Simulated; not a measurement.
Symmetric slabs, relaxed from ideal cuts in 1x1 cells, of silicides: surface energy (J/m²) by functional, in the program (plane waves, PAW). All structures are PBE's; the other columns are single points with references at the same level. No spin-orbit coupling, Hubbard U or dispersion.

```
system                                                                                       PBE   LDA  PBEsol  RPBE  r2SCAN
------------------------------------------------------------------------------------------  ----  ----  ------  ----  ------
MnP-type NiSi (100) (cut with Si on top), ideal cut with outer spacing 0.89 Å               2.10  2.58       ?  1.90    2.35
fluorite-type CoSi2 (111) (cut with Si on top), ideal cut with outer spacing 0.77 Å         1.46  1.74    1.68  1.33    1.65
fluorite-type NiSi2 (110) (cut with Ni + 2 Si on top), ideal cut with outer spacing 1.93 Å  1.09  1.49    1.38     ?       ?
tetragonal WSi2 (100) (cut with 2 Si + W on top), ideal cut with outer spacing 1.61 Å       2.66     ?       ?  2.50    2.88
tetragonal WSi2 (110) (cut with 2 Si + W on top), ideal cut with outer spacing 2.28 Å       2.27  2.62    2.55  2.12    2.43
antifluorite Mg2Si (111) (cut with Mg on top), ideal cut with outer spacing 0.92 Å          0.58  0.68    0.65     ?    0.66
MnP-type NiSi (110) (cut with Si on top), ideal cut with outer spacing 0.48 Å               1.83  2.12    2.07  1.68    1.94
MnP-type NiSi (111) (cut with Ni on top), ideal cut with outer spacing 0.74 Å               1.62  2.01    1.91  1.44    1.79
fluorite-type NiSi2 (111) (cut with Si on top), ideal cut with outer spacing 0.79 Å         1.00  1.29    1.22  0.86    1.13
tetragonal MoSi2 (100) (cut with Mo + 2 Si on top), ideal cut with outer spacing 1.61 Å     2.64  3.00    2.93  2.48    2.82
MnP-type NiSi (101) (cut with 2 Ni + Si on top), ideal cut with outer spacing 0.06 Å        1.82  2.26    2.15  1.63    2.01
tetragonal WSi2 (001) (cut with Si on top), ideal cut with outer spacing 1.30 Å             2.50  2.83    2.79  2.36    2.67
```

Q: What belongs in the gaps?

A: 
- MnP-type NiSi (100) (cut with Si on top), ideal cut with outer spacing 0.89 Å, PBEsol: 2.45
- fluorite-type NiSi2 (110) (cut with Ni + 2 Si on top), ideal cut with outer spacing 1.93 Å, RPBE: 0.91
- fluorite-type NiSi2 (110) (cut with Ni + 2 Si on top), ideal cut with outer spacing 1.93 Å, r2SCAN: 1.27
- tetragonal WSi2 (100) (cut with 2 Si + W on top), ideal cut with outer spacing 1.61 Å, LDA: 3.03
- tetragonal WSi2 (100) (cut with 2 Si + W on top), ideal cut with outer spacing 1.61 Å, PBEsol: 2.97
- antifluorite Mg2Si (111) (cut with Mg on top), ideal cut with outer spacing 0.92 Å, RPBE: 0.52

The rows are a random draw from the class, without slabs that broke up, higher cuts of a face and adsorbates that left their site. Mean shift from PBE over these rows: LDA 0.34 J/m² (from 0.10 to 0.48, 12 rows); PBEsol 0.27 J/m² (from 0.07 to 0.34, 12 rows); RPBE -0.15 J/m² (from -0.21 to -0.06, 12 rows); r2SCAN 0.17 J/m² (from 0.08 to 0.24, 12 rows).

The program is a quantum-chemistry and plane-wave code.
